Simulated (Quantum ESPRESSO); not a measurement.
**Do energy and pressure agree? Two volumes of C (R-3m, 2 atoms in the cell)**

```
C
1.0
    1.26743    -0.73175     2.06971
    0.00000     1.46350     2.06971
   -1.26743    -0.73175     2.06971
C
2
Cartesian
  0.00000   0.00000   0.05000
  0.00000   0.00000   1.55228
```

Computed with PBE, PSlibrary PAW (PBE, semicore) pseudopotentials (plane waves; Quantum ESPRESSO).

Settings: ecutwfc = 108 Ry; ecutrho = 864 Ry; occupations = smearing; smearing = fermi-dirac; degauss = 0.000734986 Ry; potentials = {C: C.pbe-n-kjpaw_psl.1.0.0.UPF}; K_POINTS = automatic 10 10 10 0 0 0; conv_thr = 1e-08 Ry; mixing_beta = 0.3. This cutoff ends a ladder whose last two steps agree within 1 meV/atom.

The second cell is the first with its lattice scaled by 0.98, at the same fractional positions.

The starting cell has typed, rounded lattice constants, without a prior relaxation at this level. Its lattice was rescaled by up to half a per cent. One atom was moved a little off its site on purpose. Forces in the first cell exceed 1 eV/Å.

| cell | volume (Å³/atom) | pressure (GPa) | F less the first cell's (meV/atom) |
|---|---|---|---|
| first | 5.7586 | -3.36 | 0.00 |
| second | 5.4200 | 25.16 | ? |

Q: Estimate the energy of the second cell from the pressures, and the bulk modulus between the two volumes.

A: With P = −dF/dV, the trapezoid gives ΔF ≈ −(P₁ + P₂)/2 · ΔV = −(10.900 GPa) · (-0.3386 Å³) = 23.04 meV/atom (1 eV/Å³ = 160.22 GPa). The modulus at fixed fractional positions is B = −ΔP/Δln V = 471 GPa, a mean over the interval. P(V) is curved, so the trapezoid lies high by about |ΔV|³·B·(1 + B′)/(12·V̄²) = 1.52 meV/atom for an assumed B′ = 4, which leaves 21.52 meV/atom. The runs gave 21.73 meV/atom, a miss of 0.21 meV/atom. Cases were kept where this miss is small, so the page shows the method and is no test of it.

Left out of this page: 11 runs of the series outside the window shown, repeating another row's setting, or not comparable.
